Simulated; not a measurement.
Take BeS in the zinc blende structure (space group F-43m, No. 216; a = 4.876 Å) as the base.

Computed with DFT with PBE, PAW potentials and a 420 eV plane-wave cutoff, no spin-orbit coupling, earlier PAW set.

For the base:

The band gap is 3.15 eV, the density is 2.35 g/cm³ and the electron mass is 0.84 mₑ along k, 0.29 mₑ across (at X). The gap character is indirect, Γ → X.

Now apply this change: every Be is replaced by Ba; the structure is relaxed again.

Problem. Estimate the effect on the band gap.

Solution. The band gap decreases by 0.40 eV, from 3.15 eV to 2.75 eV.

Problem. Predict the new density.

Solution. The density goes up by 0.88 g/cm³ to 3.23 g/cm³.

Problem. What happens to the electron mass?

Solution. The electron mass goes from 0.84 mₑ along k, 0.29 mₑ across (at X) to 0.39 mₑ (at Γ).

Problem. What does the calculation give for the gap character after the change?

Solution. The gap character goes from indirect, Γ → X to indirect, W → Γ.

Effective masses come from finite differences of ±0.01 Å⁻¹. Along k means along the line from Γ to the band edge. Stability against distortions was not tested. As relaxed here, BaS is a hypothetical phase, not in the database extracts checked.
